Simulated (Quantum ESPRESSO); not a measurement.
A short convergence ladder for CoO (R3m, 4 atoms in the cell)

```
CELL_PARAMETERS angstrom
      4.23870     2.11935     2.11935
      2.11935     4.23870     2.11935
      2.11935     2.11935     4.23870
ATOMIC_POSITIONS crystal
  Co 0.00341 0.00341 0.00341
  Co 0.50000 0.50000 0.50000
  O  0.25000 0.25000 0.25000
  O  0.75000 0.75000 0.75000
```
Moments meant for the start (each program seeds them in its own way; μB, in the order of the atoms Co Co O O): 3.0 -3.0 0.0 0.0.

Base method: PBE, PSlibrary PAW (PBE) pseudopotentials (plane waves; Quantum ESPRESSO).

Base settings: ecutwfc = 55 Ry; ecutrho = 330 Ry; occupations = smearing; smearing = fermi-dirac; degauss = 0.0036749 Ry; nspin = 2; K_POINTS = automatic 4 4 4 0 0 0; conv_thr = 1e-10 Ry; mixing_beta = 0.4.

The count of work is k-points × plane waves × bands × iterations; it is no time. Core times come from one kind of shared machine, to one figure; runs under 30 s give none.

**The plane-wave cutoff**

Moved along: ecutrho.

The second cell is the first with its lattice scaled by 0.98.

The mesh stays at the base's, so the ladder's end is converged at best in this setting alone.

Only quantities that move along the ladder and can be compared are tabulated.

```tsv
ecutwfc	free energy less the last step's (meV/atom)	energy of the compressed cell less the first (meV/atom)	pressure (GPa)	largest difference of a force vector from the last step's (eV/Å)	count of work / last	core time / last (rough)
19 Ry	10023.92	88.22	-535.72	0.383	0.24	0.4
25 Ry	2114.24	13.27	-159.60	0.075	0.12	0.1
55 Ry	12.50	17.87	-1.35	0.001	0.43	0.4
96 Ry	0.00	17.84	-0.89	0.000	1.0	1
```

Coarsest ecutwfc that holds the energy of the compressed cell less the first within 2 meV/atom of the last step, with all finer ones: 55 Ry, at 0.43 of the last step's count of work and about 0.4 of the last step's time; the step before is off by 4.6 meV/atom.

Coarsest ecutwfc that holds the free energy within 5 meV/atom: not settled: the last two steps still differ by 12 meV/atom, over half the tolerance, so the ladder does not show it.

Coarsest ecutwfc that holds the pressure within 1 GPa of the last step, with all finer ones: 55 Ry, at 0.43 of the last step's count of work and about 0.4 of the last step's time; the step before is off by 160 GPa.

At the lowest cutoff the pressure lies 535 GPa under the last step's, the usual sign of Pulay stress in an incomplete plane-wave basis.

On the base run: the starting cell has typed, rounded lattice constants, without a prior relaxation at this level. Its lattice was rescaled by up to half a per cent. One atom was moved a little off its site on purpose. The magnetic order is the one reached from the typed start; others were not searched systematically. Without a gap this mesh is coarse (it stands for a supercell whose shortest vector is 12 Å).
